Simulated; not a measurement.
**A computed series for PtSe2: thickness series**

Base system: PtSe$_{2}$ in the CdI2 type structure (space group P-3m1, No. 164; layered, stacked along the Cartesian z axis).

PtSe2 has the trigonal space group P-3m1 (No. 164), the CdI2 type structure, Pearson symbol hP3. Lattice parameters: a = b = 3.7307 Å, c = 5.2561 Å, α = β = 90.00°, γ = 120.00°. Pt on 1a sees 6 Se at 2.515 Å (octahedral). Se on 2d sees 3 Pt at 2.515 Å (trigonal pyramidal). (Neighbours: up to the widest gap in distance over summed covalent radii, below 1.35, at either atom; cation-cation and far metal-metal contacts left out.)

Free-standing slabs (3 atom(s) a layer) normal to the stacking axis with 15 Å of vacuum; in-plane cell relaxed.

The values are results of an electronic-structure code, r2SCAN+rVV10, PAW, cutoff 500 eV, spin-orbit coupling left out, not measurements.

Notes on the quantities. excess energy per area of both faces: slab less bulk energy over the cell's area: twice a surface energy; uncertain by up to 0.1 J/m².

```json
[
 {"variant": "base", "in-plane lattice parameter a": "3.731 Å", "gap character": "–", "shortest interatomic distance": "2.515 Å", "excess energy per area of both faces": "–", "band gap": "zero"},
 {"variant": "1 layer", "in-plane lattice parameter a": "3.684 Å", "gap character": "indirect, k = (0, 0.071, 0) in the run's primitive reciprocal basis → Γ–M (46 % along)", "shortest interatomic distance": "2.506 Å", "excess energy per area of both faces": "0.36 J/m²", "band gap": "1.57 eV"},
 {"variant": "2 layers", "in-plane lattice parameter a": "3.702 Å", "gap character": "indirect, k = (0.071, 0.143, 0) in the run's primitive reciprocal basis → Γ–M (50 % along)", "shortest interatomic distance": "2.504 Å", "excess energy per area of both faces": "0.4 J/m²", "band gap": "0.66 eV"},
 {"variant": "3 layers", "in-plane lattice parameter a": "3.709 Å", "gap character": "indirect, K–Γ (80 % along) → Γ–M (50 % along)", "shortest interatomic distance": "2.506 Å", "excess energy per area of both faces": "0.4 J/m²", "band gap": "0.45 eV"}
]
```

The excess energy carries the mismatch between the slab's and the bulk's meshes. With Pt present, leaving out spin-orbit coupling can change the band edges. Stability against distortions was not tested. The final runs are not spin-polarised. Bulk PtSe2 is a semimetal in experiment too; the slabs' gaps can be too small, as is common with semilocal functionals.
